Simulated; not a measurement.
Base system: CdS in the wurtzite structure (space group P6_3mc, No. 186; a = 4.124 Å, c = 6.712 Å).

The change: Pd takes the place of S on all its sites, then cell and atoms are relaxed.

Levels (PAW, earlier PAW set): PBEsol (420 eV, without spin-orbit coupling); r2SCAN (500 eV, no SOC).

The geometry is relaxed with PBEsol.

- PBEsol pressure: 0.0 GPa

Problem. What does r2SCAN give at this geometry for the pressure?

Solution. The pressure goes from zero to 1.6 GPa.

Single points use the geometry relaxed with PBEsol. Their cutoffs differ, which shifts pressures a little. Stability against distortions was not tested. As relaxed here, CdPd is a hypothetical phase, not in the database extracts checked. The final runs are not spin-polarised. CdPd (to P6_3/mmc) changed shape or symmetry markedly on relaxing and may have left the parent's structure type.
